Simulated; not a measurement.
Starting structure for S on the 1x1 (0001) surface of hcp Ru, one in a 1x1 cell, started at the site 'hollow Ru-Ru-Ru over Ru at depth 2.1 Å'.

```yaml
crystal:
  lattice:
    - [2.72140, 0.00000, 0.00000]
    - [-1.36070, 2.35680, 0.00000]
    - [0.00000, 0.00000, 25.50000]
  atoms:
    - { symbol: Ru, position: [0.66667, 0.33333, 0.37633] }
    - { symbol: Ru, position: [0.33333, 0.66667, 0.45766] }
    - { symbol: Ru, position: [0.66667, 0.33333, 0.54234] }
    - { symbol: Ru, position: [0.33333, 0.66667, 0.62367] }
    - { symbol: S, position: [0.66667, 0.33333, 0.70367] }
```

Computed with PBE (plane waves to 420 eV, PAW).

Set-up: 5 atoms, 6.3 Å thick at the start under the adsorbate (thin: gaps and levels are the slab's own); mesh 12x12x1; 0.1 eV smearing; dipole correction on; 2 atoms held, the rest relaxed; held to the start's symmetry, so lower structures may exist; no spin, no spin-orbit, no U, no dispersion correction. Held atoms (counted from 1): 1, 2.

Problem. Which atoms move most when this structure relaxes, how far, and what energy is gained?

Solution. the energy falls by 0.37 eV. At the end it is bonded to 3 Ru. In PBE it is, or lies within 0.03 eV of, the lowest of the starts that converged. Moves over a fifth of the largest (Å, atoms counted from 1):

```json
[
 {"atom": "S5", "Δx": "0.00", "Δy": "0.00", "Δz": "-0.17"},
 {"atom": "Ru4", "Δx": "0.00", "Δy": "0.00", "Δz": "0.15"}
]
```

Path of the relaxation:

```json
[
 {"step": "1", "E − E_final (eV)": "0.365", "largest force component (eV/Å)": "2.245"},
 {"step": "2", "E − E_final (eV)": "0.091", "largest force component (eV/Å)": "1.162"},
 {"step": "3", "E − E_final (eV)": "0.059", "largest force component (eV/Å)": "1.283"},
 {"step": "4", "E − E_final (eV)": "0.004", "largest force component (eV/Å)": "0.233"},
 {"step": "5", "E − E_final (eV)": "0.000", "largest force component (eV/Å)": "0.019"},
 {"step": "6", "E − E_final (eV)": "0.000", "largest force component (eV/Å)": "0.019"}
]
```
